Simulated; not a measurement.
Start of a relaxation of (Al,Si)(P,Si) alloy cell AlPSi2 (zinc blende start), prepared with a machine-learned potential:

```
CELL_PARAMETERS angstrom
     -0.06482     5.62368     5.46464
      5.39982     0.00000     5.39982
      5.46464     5.62368    -0.06482
ATOMIC_POSITIONS crystal
  Al 0.99522 0.00478 0.99522
  Si 0.00155 0.99845 0.50155
  Al 0.99522 0.50478 0.99522
  Si 0.00155 0.49845 0.50155
  Si 0.50155 0.99845 0.00155
  Al 0.49522 0.00478 0.49522
  Si 0.50155 0.49845 0.00155
  Al 0.49522 0.50478 0.49522
  Si 0.13453 0.11547 0.13453
  P  0.11870 0.13130 0.61870
  Si 0.13453 0.61547 0.13453
  P  0.11870 0.63130 0.61870
  P  0.61870 0.13130 0.11870
  Si 0.63453 0.11547 0.63453
  P  0.61870 0.63130 0.11870
  Si 0.63453 0.61547 0.63453
```

Computed with PBE (plane waves to 420 eV, PAW). Spin–orbit coupling is left out. Its k-point mesh 4×4×4, Fermi–Dirac width 0.01 eV.

Held fixed: nothing of the cell; free forces relaxed under 0.03 eV/Å.

Question: What does it relax into, and how much energy is released?

Answer: The energy falls by 0.213 eV, and the end has space group Pmm2, which the start had and the run cannot lower.

```
CELL_PARAMETERS angstrom
      0.01209     5.53677     5.49678
      5.50887     0.00000     5.50887
      5.49678     5.53677     0.01209
ATOMIC_POSITIONS crystal
  Al 0.99992 0.00008 0.99992
  Si 0.99909 0.00091 0.49909
  Al 0.99992 0.50008 0.99992
  Si 0.99909 0.50091 0.49909
  Si 0.49909 0.00091 0.99909
  Al 0.49992 0.00008 0.49992
  Si 0.49909 0.50091 0.99909
  Al 0.49992 0.50008 0.49992
  Si 0.12965 0.12035 0.12965
  P  0.12133 0.12867 0.62133
  Si 0.12965 0.62035 0.12965
  P  0.12133 0.62867 0.62133
  P  0.62133 0.12867 0.12133
  Si 0.62965 0.12035 0.62965
  P  0.62133 0.62867 0.12133
  Si 0.62965 0.62035 0.62965
```
